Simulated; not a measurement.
A 193-atom cell of Mg on the Ga site + 1 H in wurtzite GaN, charge 0, off equilibrium (a step of a relaxation). The numbers are results of PBE, PAW (plane waves to 420 eV), not measurements. Γ-point k-points, no spin polarisation. The relaxation began from host sites, with small random moves. Other starts of this defect can end lower.

```
193
Lattice="12.874 0.000 0.000 0.000 11.149 0.000 0.000 0.000 15.729" Properties=species:S:1:pos:R:3 pbc="T T T"
Mg    -0.043     1.440     5.366
Ga     0.051     3.710     2.588
Ga     1.668     0.936     2.612
Ga     1.601     4.704     5.258
N      0.058     1.845     1.980
N      0.058     3.989     4.505
N      1.585     0.887     4.561
N      1.611     4.646     1.982
Ga    -0.008     1.856    10.487
Ga     0.026     3.662     7.851
Ga     1.554     0.947     7.877
Ga     1.613     4.645    10.492
N     -0.032     1.833     7.261
N      0.007     3.720     9.833
N      1.601     0.933     9.840
N      1.567     4.604     7.207
Ga    -0.002     1.851    15.730
Ga    -0.004     3.713    13.113
Ga     1.615     0.924    13.111
Ga     1.602     4.643    15.730
N      0.000     1.850    12.455
N      0.004     3.717    15.073
N      1.618     0.931    15.080
N      1.603     4.651    12.461
Ga    -0.005     7.428     5.245
Ga    -0.002     9.283     2.613
Ga     1.607     6.495     2.615
Ga     1.631    10.262     5.203
N     -0.004     7.439     1.970
N      0.055     9.280     4.615
N      1.617     6.503     4.598
N      1.603    10.218     1.980
Ga     0.000     7.441    10.489
Ga    -0.008     9.291     7.867
Ga     1.606     6.502     7.871
Ga     1.609    10.217    10.492
N      0.004     7.440     7.219
N     -0.006     9.295     9.832
N      1.607     6.511     9.833
N      1.658    10.243     7.242
Ga     0.005     7.441    15.725
Ga     0.002     9.285    13.098
Ga     1.609     6.497    13.098
Ga     1.615    10.222    15.721
N      0.002     7.434    12.468
N     -0.001     9.300    15.085
N      1.611     6.508    15.073
N      1.608    10.226    12.466
Ga     3.226     1.894     5.193
Ga     3.225     3.709     2.620
Ga     4.829     0.921     2.613
Ga     4.835     4.645     5.235
N      3.220     1.864     1.979
N      3.268     3.740     4.569
N      4.825     0.930     4.586
N      4.834     4.646     1.967
Ga     3.211     1.859    10.490
Ga     3.224     3.712     7.856
Ga     4.836     0.931     7.863
Ga     4.823     4.651    10.478
N      3.229     1.878     7.161
N      3.224     3.724     9.841
N      4.824     0.926     9.831
N      4.827     4.652     7.211
Ga     3.213     1.865    15.723
Ga     3.216     3.715    13.114
Ga     4.830     0.920    13.110
Ga     4.830     4.641    15.734
N      3.217     1.849    12.461
N      3.225     3.723    15.084
N      4.820     0.932    15.085
N      4.826     4.654    12.460
Ga     3.226     7.439     5.239
Ga     3.224     9.292     2.626
Ga     4.819     6.503     2.619
Ga     4.835    10.226     5.241
N      3.222     7.424     1.976
N      3.227     9.294     4.598
N      4.821     6.507     4.590
N      4.829    10.222     1.982
Ga     3.212     7.429    10.487
Ga     3.219     9.283     7.857
Ga     4.824     6.510     7.866
Ga     4.827    10.225    10.476
N      3.214     7.428     7.210
N      3.215     9.284     9.834
N      4.830     6.505     9.829
N      4.836    10.221     7.219
Ga     3.226     7.432    15.723
Ga     3.213     9.296    13.103
Ga     4.822     6.510    13.107
Ga     4.834    10.220    15.721
N      3.223     7.439    12.457
N      3.216     9.290    15.090
N      4.827     6.500    15.089
N      4.823    10.227    12.456
Ga     6.433     1.856     5.234
Ga     6.444     3.719     2.624
Ga     8.043     0.919     2.619
Ga     8.046     4.652     5.234
N      6.446     1.857     1.971
N      6.440     3.723     4.589
N      8.048     0.937     4.590
N      8.040     4.640     1.977
Ga     6.439     1.851    10.488
Ga     6.442     3.719     7.856
Ga     8.050     0.927     7.871
Ga     8.054     4.652    10.484
N      6.443     1.856     7.210
N      6.429     3.719     9.841
N      8.040     0.933     9.833
N      8.051     4.646     7.209
Ga     6.435     1.851    15.730
Ga     6.436     3.724    13.108
Ga     8.052     0.922    13.109
Ga     8.046     4.646    15.736
N      6.430     1.856    12.455
N      6.430     3.719    15.086
N      8.046     0.927    15.090
N      8.050     4.643    12.467
Ga     6.441     7.428     5.247
Ga     6.440     9.281     2.621
Ga     8.044     6.498     2.627
Ga     8.054    10.221     5.237
N      6.431     7.426     1.977
N      6.435     9.293     4.604
N      8.043     6.501     4.603
N      8.053    10.218     1.979
Ga     6.430     7.429    10.480
Ga     6.431     9.296     7.865
Ga     8.050     6.500     7.870
Ga     8.042    10.214    10.481
N      6.431     7.430     7.223
N      6.431     9.298     9.836
N      8.039     6.499     9.836
N      8.038    10.217     7.214
Ga     6.441     7.434    15.719
Ga     6.446     9.289    13.103
Ga     8.041     6.508    13.100
Ga     8.038    10.223    15.731
N      6.437     7.426    12.453
N      6.431     9.287    15.076
N      8.038     6.508    15.082
N      8.052    10.226    12.458
Ga     9.664     1.835     5.295
Ga     9.652     3.709     2.625
Ga    11.293     0.975     2.643
Ga    11.212     4.659     5.268
N      9.652     1.864     1.978
N      9.648     3.776     4.586
N     11.322     0.937     4.578
N     11.273     4.641     1.975
Ga     9.652     1.861    10.492
Ga     9.651     3.721     7.867
Ga    11.262     0.868     7.856
Ga    11.271     4.643    10.489
N      9.645     1.869     7.274
N      9.663     3.717     9.833
N     11.269     0.922     9.842
N     11.299     4.660     7.263
Ga     9.659     1.867    15.729
Ga     9.650     3.710    13.111
Ga    11.271     0.927    13.112
Ga    11.265     4.643    15.735
N      9.662     1.854    12.455
N      9.659     3.720    15.089
N     11.262     0.933    15.074
N     11.264     4.651    12.453
Ga     9.649     7.439     5.244
Ga     9.649     9.284     2.616
Ga    11.270     6.509     2.623
Ga    11.222    10.258     5.262
N      9.655     7.440     1.969
N      9.654     9.294     4.587
N     11.266     6.504     4.604
N     11.257    10.225     1.975
Ga     9.651     7.440    10.479
Ga     9.660     9.295     7.869
Ga    11.259     6.509     7.866
Ga    11.260    10.214    10.487
N      9.656     7.425     7.212
N      9.658     9.297     9.832
N     11.258     6.500     9.833
N     11.292    10.172     7.241
Ga     9.664     7.434    15.729
Ga     9.662     9.284    13.104
Ga    11.256     6.502    13.108
Ga    11.262    10.221    15.736
N      9.663     7.428    12.457
N      9.660     9.290    15.089
N     11.257     6.507    15.078
N     11.264    10.219    12.469
H      0.052     3.007     4.837
```

**Question.** Which atoms (counted from 1) feel the largest forces, and how much energy is released by the end of this relaxation?

**Answer.** 
```json
[
 {"atom": "N151", "Fx": "-4.16", "Fy": "-0.77", "Fz": "-0.96", "size (eV/Å)": "4.34"},
 {"atom": "Mg1", "Fx": "2.15", "Fy": "-0.25", "Fz": "1.72", "size (eV/Å)": "2.77"},
 {"atom": "N6", "Fx": "-1.51", "Fy": "-1.94", "Fz": "0.39", "size (eV/Å)": "2.49"},
 {"atom": "N7", "Fx": "2.04", "Fy": "0.82", "Fz": "-0.61", "size (eV/Å)": "2.28"},
 {"atom": "H193", "Fx": "0.19", "Fy": "2.14", "Fz": "-0.69", "size (eV/Å)": "2.25"},
 {"atom": "Ga4", "Fx": "2.11", "Fy": "0.34", "Fz": "0.47", "size (eV/Å)": "2.19"}
]
```
Relaxation lowers the energy by 1.62 eV.
